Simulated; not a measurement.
Response to strain in SnTe

Start from SnTe in the rock salt structure (space group Fm-3m, No. 225; a = 6.2348 Å). Axes: x, y, z lie along the cube axes.

Strains are applied to the cell and any free atomic positions relax; under biaxial strain the out-of-plane vector relaxes too.

Method: LDA/PAW, spin-orbit coupling left out.

Candidates:
(a) biaxial strain +1.67 %, plane normal [111], relaxed out of plane
(b) biaxial strain +2.08 %, plane normal [111], relaxed out of plane
(c) biaxial strain +2.50 %, plane normal [111], relaxed out of plane
(d) biaxial strain +1.25 %, plane normal [111], relaxed out of plane

Notes on the quantities. energy relative to the base: free energy F.

Q: Order them by energy relative to the base, lowest first, and estimate each energy in meV/atom.

A: (d) biaxial strain +1.25 %, plane normal [111], relaxed out of plane (+2.1 meV/atom), (a) biaxial strain +1.67 %, plane normal [111], relaxed out of plane (+3.7 meV/atom), (b) biaxial strain +2.08 %, plane normal [111], relaxed out of plane (+5.8 meV/atom), (c) biaxial strain +2.50 %, plane normal [111], relaxed out of plane (+8.3 meV/atom)

The mesh was chosen for an insulator and is coarse for the gapless case. The strained cells kept the symmetry R-3m, which holds Sn and Te at inversion centres, so the polar off-centring that SnTe is prone to could not appear. No phonon test of stability was made. The final runs are not spin-polarised.
